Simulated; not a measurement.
# Hypothetical Pm-3m WC: pressure series

Consider WC (NbO structure type, six atoms per cell; space group Pm-3m, No. 221; a = 4.185 Å; a hypothetical phase, not in the database extracts checked).

Cell and atoms are relaxed at each pressure.

Calculations: PBEsol, without spin-orbit coupling.

Notes on the quantities. enthalpy: H = E + PV relative to the base's energy.

```
change            lattice parameter a       enthalpy
----------------  -------------------  -------------
base                          4.185 Å              –
pressure −2 GPa               4.194 Å  -0.15 eV/atom
pressure −1 GPa               4.189 Å  -0.08 eV/atom
pressure 0.3 GPa              4.184 Å  +0.02 eV/atom
pressure 0.7 GPa              4.182 Å  +0.05 eV/atom
pressure 1.5 GPa              4.178 Å  +0.11 eV/atom
pressure 3 GPa                4.172 Å  +0.23 eV/atom
pressure 5 GPa                4.163 Å  +0.38 eV/atom
pressure 7.5 GPa                    ?  +0.57 eV/atom
pressure 10 GPa               4.143 Å  +0.75 eV/atom
```

Task: Some entries are withheld; estimate them.

Result: 
- pressure 7.5 GPa, lattice parameter a: 4.153 Å

Load acts through the strain it causes; cell and atoms are relaxed under it. Stability against distortions was not tested. No other phases were tried under pressure. The final runs are not spin-polarised.
